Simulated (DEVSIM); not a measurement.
System: TiN/SiO2/p-Si capacitor, at 250 K.

```
layer (left to right)  material  thickness (nm)  Na (cm⁻³)
---------------------  --------  --------------  ---------
1                          SiO2            2.60          -
2                            Si           14000     1.7e15
```

Metal gate on the left, work function 4.7 eV. Fixed charge at the semiconductor interface 4.8e10 cm⁻² (in units of +e); interface traps 3e11 cm⁻² eV⁻¹, uniform in energy, neutral level at 0.5 of the gap above the valence band.

Constants are typed, rounded textbook-type inputs, not results; the design itself was drawn at random and stands for no fabricated device. Values at 300 K; Nc and Nv go as T^1.5, mobilities as T to minus their exponent, the gap by Varshni's rule with the affinity fixed.

| parameter | SiO2 | Si |
|---|---|---|
| gap (eV) | 9 | 1.124 |
| affinity (eV) | 0.9 | 4.05 |
| permittivity | 3.9 | 11.7 |
| Nc (cm⁻³) | - | 2.86e19 |
| Nv (cm⁻³) | - | 3.1e19 |
| Varshni α (eV/K) | - | 0.000473 |
| Varshni β (K) | - | 636 |

Simulated with DEVSIM: 1D Poisson equation in equilibrium, Boltzmann statistics, complete ionisation; no quantum confinement or tunnelling. Metal contacts follow the ideal Schottky-Mott rule: no Fermi-level pinning, no interface dipoles.

The fixed charge was swept, all else fixed.

| fixed charge (cm^-2) | flat-band voltage (V) | threshold voltage (band bending 2φF) (V) |
|---|---|---|
| -2.89e12 | 0.05 | 0.82 |
| -1.42e12 | -0.12 | 0.65 |
| 4.8e10 | -0.30 | 0.47 |
| 1.52e12 | -0.48 | 0.29 |
| 2.99e12 | -0.65 | 0.11 |

From the first row to the last the flat-band voltage goes from 0.05 to -0.65. From the first row to the last the threshold voltage (band bending 2φF) goes from 0.82 to 0.11.
